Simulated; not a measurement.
Starting geometry of a relaxation of a model of amorphous Al28O45Sb2, as a machine-learned potential (CHGNet) left it. It is a model cell: composition and starting density were chosen by hand, and all elements were melted together.

```yaml
crystal:
  lattice:
    - [9.47373, 0.00000, 0.00000]
    - [0.00000, 9.47373, 0.00000]
    - [0.00000, 0.00000, 9.47373]
  atoms:
    - { symbol: Al, position: [0.09793, 0.10216, 0.62727] }
    - { symbol: Al, position: [0.91997, 0.35963, 0.74639] }
    - { symbol: Al, position: [0.44216, 0.54823, 0.87105] }
    - { symbol: Al, position: [0.90384, 0.27030, 0.41774] }
    - { symbol: Al, position: [0.41953, 0.25003, 0.70138] }
    - { symbol: Al, position: [0.95525, 0.84180, 0.66805] }
    - { symbol: Al, position: [0.64250, 0.31696, 0.91013] }
    - { symbol: Al, position: [0.53551, 0.50043, 0.17261] }
    - { symbol: Al, position: [0.43648, 0.68508, 0.44961] }
    - { symbol: Al, position: [0.66472, 0.03760, 0.00354] }
    - { symbol: Al, position: [0.87465, 0.44038, 0.11153] }
    - { symbol: Al, position: [0.70300, 0.50375, 0.40265] }
    - { symbol: Al, position: [0.20984, 0.51972, 0.63421] }
    - { symbol: Al, position: [0.72547, 0.10047, 0.65740] }
    - { symbol: Al, position: [0.18892, 0.50863, 0.28167] }
    - { symbol: Al, position: [0.68039, 0.80824, 0.85801] }
    - { symbol: Al, position: [0.06174, 0.83265, 0.33840] }
    - { symbol: Al, position: [0.95897, 0.56945, 0.53493] }
    - { symbol: Al, position: [0.43680, 0.97793, 0.50818] }
    - { symbol: Al, position: [0.66098, 0.68592, 0.62012] }
    - { symbol: Al, position: [0.76704, 0.74446, 0.17354] }
    - { symbol: Al, position: [0.39232, 0.37212, 0.40720] }
    - { symbol: Al, position: [0.34719, 0.95924, 0.23518] }
    - { symbol: Al, position: [0.87023, 0.04222, 0.18536] }
    - { symbol: Al, position: [0.61238, 0.16588, 0.33673] }
    - { symbol: Al, position: [0.01933, 0.18862, 0.95386] }
    - { symbol: Al, position: [0.34645, 0.12218, 0.97977] }
    - { symbol: Al, position: [0.14252, 0.17686, 0.27349] }
    - { symbol: O, position: [0.27396, 0.58020, 0.80625] }
    - { symbol: O, position: [0.89104, 0.86834, 0.25377] }
    - { symbol: O, position: [0.11479, 0.50661, 0.45394] }
    - { symbol: O, position: [0.30952, 0.14885, 0.80446] }
    - { symbol: O, position: [0.50389, 0.38478, 0.80470] }
    - { symbol: O, position: [0.29317, 0.68565, 0.57432] }
    - { symbol: O, position: [0.79482, 0.64417, 0.48906] }
    - { symbol: O, position: [0.32816, 0.36614, 0.58318] }
    - { symbol: O, position: [0.91998, 0.35295, 0.94946] }
    - { symbol: O, position: [0.17619, 0.16867, 0.06231] }
    - { symbol: O, position: [0.95717, 0.19312, 0.24032] }
    - { symbol: O, position: [0.91247, 0.01927, 0.63994] }
    - { symbol: O, position: [0.25908, 0.32110, 0.28861] }
    - { symbol: O, position: [0.38536, 0.95944, 0.05842] }
    - { symbol: O, position: [0.09286, 0.84311, 0.79230] }
    - { symbol: O, position: [0.53719, 0.17895, 0.98652] }
    - { symbol: O, position: [0.07453, 0.19445, 0.46710] }
    - { symbol: O, position: [0.55775, 0.55153, 0.52507] }
    - { symbol: O, position: [0.68283, 0.84328, 0.03971] }
    - { symbol: O, position: [0.56677, 0.35468, 0.32386] }
    - { symbol: O, position: [0.66486, 0.98881, 0.81403] }
    - { symbol: O, position: [0.41159, 0.54593, 0.04979] }
    - { symbol: O, position: [0.37704, 0.54663, 0.32624] }
    - { symbol: O, position: [0.16384, 0.98434, 0.28274] }
    - { symbol: O, position: [0.75084, 0.25652, 0.76721] }
    - { symbol: O, position: [0.67850, 0.42639, 0.05857] }
    - { symbol: O, position: [0.08128, 0.46588, 0.12895] }
    - { symbol: O, position: [0.64363, 0.63107, 0.25817] }
    - { symbol: O, position: [0.68764, 0.07696, 0.19329] }
    - { symbol: O, position: [0.80794, 0.75026, 0.73608] }
    - { symbol: O, position: [0.87970, 0.06273, 0.00004] }
    - { symbol: O, position: [0.43764, 0.09597, 0.34718] }
    - { symbol: O, position: [0.75358, 0.15372, 0.45955] }
    - { symbol: O, position: [0.02862, 0.52101, 0.70969] }
    - { symbol: O, position: [0.52886, 0.12722, 0.60417] }
    - { symbol: O, position: [0.25403, 0.98527, 0.58621] }
    - { symbol: O, position: [0.55108, 0.83034, 0.56404] }
    - { symbol: O, position: [0.88141, 0.63326, 0.07467] }
    - { symbol: O, position: [0.56936, 0.66988, 0.80310] }
    - { symbol: O, position: [0.86253, 0.39293, 0.55912] }
    - { symbol: O, position: [0.84088, 0.42006, 0.29950] }
    - { symbol: O, position: [0.14310, 0.69961, 0.23357] }
    - { symbol: O, position: [0.04876, 0.21797, 0.76724] }
    - { symbol: O, position: [0.02283, 0.77100, 0.50857] }
    - { symbol: O, position: [0.40120, 0.83964, 0.35791] }
    - { symbol: Sb, position: [0.09454, 0.65217, 0.02561] }
    - { symbol: Sb, position: [0.29508, 0.82063, 0.74643] }
```

All values below come from PBE, scalar-relativistic without spin-orbit coupling (plane waves to 420 eV, PAW). Sampling: the zone centre alone; Fermi-Dirac width 0.02 eV; no spin polarisation. The cell may change its shape at fixed volume.

Neighbours within Al-Al 2.66 Å, Al-O 2.32 Å, Al-Sb 2.86 Å, O-O 1.58 Å, O-Sb 2.46 Å, Sb-Sb 3.25 Å count as bonded. Two cations that share two anions don't count as bonded, nor two that share one unless they lie closer than Al-Al 2.59 Å, Al-Sb 2.78 Å, Sb-Sb 2.97 Å.

What does the relaxation do?

The energy falls by 16 meV/atom in 13 steps, and the largest force component goes from 0.50 to 0.018 eV/Å. The calculation finished and met its thresholds. Stress components of up to 2.8 GPa stay. Mean coordination at one set of cut-offs (metal atoms count anions alone where O, N, F or Cl are present): Al 4.50 to 4.50, O 2.96 to 2.96, Sb 3.50 to 3.50.

Which 12 atoms move most, and how (Å, apart from the cell's own change and a common shift)?


| atom | dx | dy | dz |
|---|---|---|---|
| O29 | -0.18 | -0.44 | 0.17 |
| Sb75 | -0.18 | 0.23 | 0.02 |
| O32 | 0.15 | -0.17 | 0.10 |
| O34 | -0.08 | 0.00 | 0.21 |
| O43 | -0.21 | 0.09 | -0.01 |
| Al1 | -0.11 | 0.02 | -0.19 |
| O67 | -0.20 | 0.06 | 0.00 |
| Sb74 | 0.19 | -0.06 | -0.05 |
| Al16 | -0.19 | 0.02 | 0.01 |
| O58 | -0.16 | 0.02 | -0.08 |
| O44 | 0.05 | 0.02 | 0.15 |
| Al27 | 0.13 | -0.07 | 0.07 |
